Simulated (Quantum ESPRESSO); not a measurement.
A short convergence ladder for Mg2Si (Fm-3m, 3 atoms in the cell)

```
Mg2Si
1.0
   -3.16547     0.00000     3.16547
    0.00000     3.16547     3.16547
   -3.16547     3.16547     0.00000
Mg Si
2 1
Direct
  0.25000   0.25000   0.25000
  0.75000   0.75000   0.75000
  0.00000   0.00000   0.00000
```

Base method: LDA (PW92), PseudoDojo standard norm-conserving (LDA) pseudopotentials (plane waves; Quantum ESPRESSO).

Base settings: ecutwfc = 85 Ry; occupations = smearing; smearing = fermi-dirac; degauss = 0.000734986 Ry; potentials = {Mg: Mg.upf, Si: Si.upf}; K_POINTS = automatic 6 6 6 0 0 0; conv_thr = 1e-09 Ry; mixing_beta = 0.4.

Core times come from one kind of shared machine, to one figure; runs under 30 s give none.

**Zone-centre phonons against the cutoff**

In this ladder: occupations = fixed; smearing = default; degauss = default; nbnd = 20; ph.x.tr2_ph = 1e-14; ph.x.fildyn = dyn.G; ph.x.epsil = true; dynmat.x.fildyn = dyn.G; dynmat.x.asr = crystal.

The mesh stays at the base's, so the ladder's end is converged at best in this setting alone.

Frequencies are those of the unrelaxed cell, without the LO-TO term of polar crystals.

Only quantities that move along the ladder and can be compared are tabulated.

| ecutwfc | highest zone-centre frequency (cm⁻¹) | lowest optical frequency (cm⁻¹) | size of the largest Born charge (Si's, which is negative; mean of the diagonal) (e) | mean ε∞ | core time / last (rough) |
|---|---|---|---|---|---|
| 42 Ry | 272.1 | 269.5 | 4.593 | 25.139 | 0.4 |
| 51 Ry | 269.3 | 255.3 | 4.295 | 22.730 | 0.3 |
| 72 Ry | 268.4 | 255.2 | 4.157 | 21.726 | 0.7 |
| 85 Ry | 268.6 | 254.4 | 4.155 | 21.701 | 1 |

Coarsest ecutwfc that holds the mean ε∞ within 0.1 of the last step, with all finer ones: 72 Ry; the step before is off by 1.0.

Coarsest ecutwfc that holds the lowest optical frequency within 10 cm⁻¹ of the last step, with all finer ones: 51 Ry, at about 0.3 of the last step's time; the step before is off by 15 cm⁻¹.

Coarsest ecutwfc that holds the highest zone-centre frequency within 2 cm⁻¹ of the last step, with all finer ones: 51 Ry, at about 0.3 of the last step's time; the step before is off by 3.5 cm⁻¹.

On the base run: the starting cell has typed, rounded lattice constants, without a prior relaxation at this level. Its lattice was rescaled by up to half a per cent.
